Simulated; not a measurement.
Electronic density of states of amorphous In9Ga9Zn9O35F, density 5.77 g/cm³, on a 2×2×2 Γ-centred mesh with a Gaussian width of 0.1 eV; energies count from the Fermi level. Cell and mesh are small, so fine structure isn't converged. The numbers are results of PBE, scalar-relativistic without spin-orbit coupling (plane waves to 420 eV, PAW), not measurements. Sampling: a 2×2×2 Γ-centred mesh; Fermi-Dirac width 0.02 eV; collinear spin, started from a total moment of 1 μB (the moments died out). The usual formal charges leave 1 electrons over, so the level spacing at the Fermi energy parts defect or band states and needn't be the band gap. The spare electron partly fills a strongly dispersive conduction band, whose bottom at Γ gives the small peak near -1.30 eV; the band gap lies just below that peak. The zeros from -1.20 to -0.40 eV are no gap but an artefact of the coarse mesh, which samples no point of that band between Γ and the zone boundary.

A CHGNet melt-quench gave the starting glass, which DFT then relaxed. O and F atoms were pushed apart under 1.9 Å during the dynamics, to hinder bonds among them. The hot cell started wider than the set density and was brought back towards it in steps. It is the lowest in DFT energy of 2 quenches. It is a model cell: composition and starting density were chosen by hand, and all elements were melted together. No dispersion term was used. Its density started from a set value of 5.90 and ended at 5.77 g/cm³. The simulated quench (nominally 260 K/ps over its main leg) is rapid and tends to freeze in more defects than a deposited or slowly cooled glass has. Values belong to this one cell and scatter from quench to quench. Volume and shape were free in the relaxation. On a 2×2×2 Γ-centred mesh force components of up to 0.15 eV/Å stay, since the relaxation ran on the zone centre alone.

(E - EF (eV), states/(eV atom)): (-12.00, 0.00); (-11.90, 0.00); (-11.80, 0.00); (-11.70, 0.00); (-11.60, 0.00); (-11.50, 0.00); (-11.40, 0.00); (-11.30, 0.00); (-11.20, 0.00); (-11.10, 0.00); (-11.00, 0.00); (-10.90, 0.00); (-10.80, 0.00); (-10.70, 0.00); (-10.60, 0.00); (-10.50, 0.00); (-10.40, 0.00); (-10.30, 0.00); (-10.20, 0.00); (-10.10, 0.00); (-10.00, 0.00); (-9.90, 0.00); (-9.80, 0.00); (-9.70, 0.00); (-9.60, 0.00); (-9.50, 0.00); (-9.40, 0.00); (-9.30, 0.00); (-9.20, 0.00); (-9.10, 0.00); (-9.00, 0.00); (-8.90, 0.00); (-8.80, 0.00); (-8.70, 0.00); (-8.60, 0.03); (-8.50, 0.17); (-8.40, 0.24); (-8.30, 0.31); (-8.20, 0.45); (-8.10, 0.37); (-8.00, 0.41); (-7.90, 0.48); (-7.80, 0.51); (-7.70, 0.55); (-7.60, 0.65); (-7.50, 0.69); (-7.40, 0.79); (-7.30, 0.94); (-7.20, 1.11); (-7.10, 1.23); (-7.00, 1.23); (-6.90, 1.20); (-6.80, 1.20); (-6.70, 1.30); (-6.60, 1.27); (-6.50, 1.15); (-6.40, 1.00); (-6.30, 0.92); (-6.20, 0.90); (-6.10, 0.71); (-6.00, 0.67); (-5.90, 0.69); (-5.80, 0.63); (-5.70, 0.59); (-5.60, 0.60); (-5.50, 0.63); (-5.40, 0.65); (-5.30, 0.70); (-5.20, 0.71); (-5.10, 0.71); (-5.00, 0.71); (-4.90, 0.64); (-4.80, 0.61); (-4.70, 0.63); (-4.60, 0.69); (-4.50, 0.70); (-4.40, 0.71); (-4.30, 0.70); (-4.20, 0.72); (-4.10, 0.68); (-4.00, 0.72); (-3.90, 0.75); (-3.80, 0.77); (-3.70, 0.80); (-3.60, 0.81); (-3.50, 0.79); (-3.40, 0.84); (-3.30, 0.92); (-3.20, 0.96); (-3.10, 0.93); (-3.00, 0.92); (-2.90, 0.95); (-2.80, 0.96); (-2.70, 0.89); (-2.60, 0.77); (-2.50, 0.68); (-2.40, 0.65); (-2.30, 0.46); (-2.20, 0.29); (-2.10, 0.25); (-2.00, 0.18); (-1.90, 0.10); (-1.80, 0.03); (-1.70, 0.00); (-1.60, 0.00); (-1.50, 0.00); (-1.40, 0.01); (-1.30, 0.02); (-1.20, 0.00); (-1.10, 0.00); (-1.00, 0.00); (-0.90, 0.00); (-0.80, 0.00); (-0.70, 0.00); (-0.60, 0.00); (-0.50, 0.00); (-0.40, 0.00); (-0.30, 0.01); (-0.20, 0.03); (-0.10, 0.05); (0.00, 0.06); (0.10, 0.06); (0.20, 0.02); (0.30, 0.02); (0.40, 0.06); (0.50, 0.05); (0.60, 0.06); (0.70, 0.09); (0.80, 0.10); (0.90, 0.07); (1.00, 0.07); (1.10, 0.07); (1.20, 0.05); (1.30, 0.05); (1.40, 0.05); (1.50, 0.07); (1.60, 0.09); (1.70, 0.15); (1.80, 0.17); (1.90, 0.18); (2.00, 0.18); (2.10, 0.15); (2.20, 0.15); (2.30, 0.21); (2.40, 0.22); (2.50, 0.17); (2.60, 0.16); (2.70, 0.25); (2.80, 0.25); (2.90, 0.26); (3.00, 0.30); (3.10, 0.24); (3.20, 0.20); (3.30, 0.27); (3.40, 0.34); (3.50, 0.28); (3.60, 0.31); (3.70, 0.30); (3.80, 0.27); (3.90, 0.26); (4.00, 0.29); (4.10, 0.29); (4.20, 0.29); (4.30, 0.32); (4.40, 0.35); (4.50, 0.38); (4.60, 0.31); (4.70, 0.27); (4.80, 0.27); (4.90, 0.26); (5.00, 0.27); (5.10, 0.33); (5.20, 0.32); (5.30, 0.30); (5.40, 0.32); (5.50, 0.28); (5.60, 0.27); (5.70, 0.35); (5.80, 0.39); (5.90, 0.35); (6.00, 0.34); (6.10, 0.34); (6.20, 0.38)
